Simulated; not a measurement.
Consider ZrS2 in the CdI2 type structure (space group P-3m1, No. 164; a = 3.5781 Å, c = 5.5401 Å; layered, stacked along the Cartesian z axis). Axes: x lies along a and z along c of the hexagonal cell.

Method: PBEsol-D3(BJ), PAW, 420 eV (without spin-orbit coupling).

For the base:

| Item | Value |
|---|---|
| Band gap | 0.29 eV |

One thing is altered: the cell is compressed by 3.00 % along x with no lateral relaxation, atoms relaxed at fixed cell.

### Question
Predict the new energy relative to the base, band gap and largest internal atomic displacement.

### Answer
The energy rises by 8.8 meV/atom; the band gap shrinks to about 0.05 eV (base: 0.29 eV); the largest internal atomic displacement amounts to 0.030 Å.

The cells carry an imposed strain or load. No phonon test of stability was made. The final runs are not spin-polarised. The remaining gap is about as small as the width of the smearing (0.05 eV). Real ZrS2 is a semiconductor with a much wider gap. The gaps here are too small for two reasons: PBEsol underestimates band gaps, and PBEsol-D3(BJ) overbinds this crystal, so that even the base cell is smaller than the real one, which narrows the gap further.
